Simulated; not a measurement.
The parent structure is V in the bcc (W type) structure (space group Im-3m, No. 229).

```yaml
crystal:
  lattice:
    - [-1.47934, 1.47934, 1.47934]
    - [1.47934, -1.47934, 1.47934]
    - [1.47934, 1.47934, -1.47934]
  atoms:
    - { symbol: V, position: [0.00000, 0.00000, 0.00000] }
```

The other end (x = 1) is Ta in the bcc (W type) structure (space group Im-3m, No. 229): 17.68 Å³/atom, gap zero.

Level of theory: PBEsol (plane waves to 420 eV, PAW, no SOC).

Before the change:

| Property | Result |
|---|---|
| Shortest interatomic distance | 2.562 Å |

Now apply this change: a fraction x = 0.75 of the V sites is given to Ta, ordered in a cell of 4 atoms (starting symmetry Cmmm) and fully relaxed.

Tabulated Pauling electronegativity and covalent radius: V 1.63, 1.53 Å; Ta 1.50, 1.70 Å.

Starting cell:

```xyz
4
Lattice="-1.6036 1.6036 -1.6036 1.6036 -1.6036 -1.6036 -6.4143 -6.4143 0.0000" Properties=species:S:1:pos:R:3 pbc="T T T"
Ta     0.0000     0.0000     0.0000
Ta    -4.8107    -4.8107    -1.6036
V     -3.2071    -3.2071     0.0000
Ta    -1.6036    -1.6036    -1.6036
```

Question: Predict the new shortest interatomic distance, deviation of the volume from the linear and mixing energy.

Answer: The shortest interatomic distance increases by 0.081 Å (2.562 Å → 2.643 Å); the deviation of the volume from the linear (Vegard-type) interpolation amounts to +0.5 %; the mixing energy is +0.04 eV/atom (to 0.01 eV only: unlike meshes or grids).

These are small ordered cells, not random alloys; other orderings at the same x differ. No phonon test of stability was made. Seeded moments were not kept for x(Ta) = 0.75, 4 atoms, Cmmm and the base. The final runs are not spin-polarised.

The program is an electronic-structure code.
